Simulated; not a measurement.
Response to strain in hypothetical P4_2/mnm BAs

Base system: BAs (space group P4_2/mnm, No. 136; a = 5.889 Å, c = 3.389 Å; a hypothetical phase, not in the database extracts checked). Axes: x, y, z lie along a, b, c of the conventional cell.

Strains are applied to the cell and any free atomic positions relax; under biaxial strain the out-of-plane vector relaxes too; under stress the whole cell relaxes.

Method: PBE, scalar-relativistic without spin-orbit coupling.

Notes on the quantities. pressure: mean of the normal stresses, compression positive.

```json
[
 {"change": "base", "electron mass": "0.46 mₑ along k, 0.35 mₑ across (off the special points)", "volume per atom": "14.69 Å³", "pressure": "0.00 GPa", "space group": "P4_2/mnm (No. 136)", "gap character": "indirect, Γ → k = (0, 0, 0.300) in the run's primitive reciprocal basis"},
 {"change": "biaxial strain −2.39 %, plane normal [001], relaxed out of plane", "electron mass": "0.13 mₑ out of plane, 0.85 mₑ in plane (at Γ)", "volume per atom": "14.09 Å³", "pressure": "5.18 GPa", "space group": "P4_2/mnm (No. 136)", "gap character": "direct at Γ"},
 {"change": "tensor shear ε_xz = +3.57 %", "electron mass": "–", "volume per atom": "14.68 Å³", "pressure": "0.26 GPa", "space group": "P2_1/c (No. 14)", "gap character": "indirect, Γ → k = (0, 0, 0.300) in the run's primitive reciprocal basis"},
 {"change": "uniaxial stress, 3 GPa compression along z", "electron mass": "0.46 mₑ along k, 0.35 mₑ across (off the special points)", "volume per atom": "14.59 Å³", "pressure": "–", "space group": "P4_2/mnm (No. 136)", "gap character": "indirect, Γ → k = (0, 0, 0.300) in the run's primitive reciprocal basis"},
 {"change": "tensor shear ε_xz = +0.15 %", "electron mass": "0.47 mₑ along k, 0.35 mₑ across (off the special points)", "volume per atom": "14.69 Å³", "pressure": "0.00 GPa", "space group": "P2_1/c (No. 14)", "gap character": "indirect, Γ → k = (0, 0, 0.300) in the run's primitive reciprocal basis"}
]
```

Masses are band curvatures over ±0.01 Å⁻¹ around the edge. Along k means along the line from Γ to the band edge. Stability under load was not tested beyond the relaxation. Labels are those of the standard path for the cell's own space group.
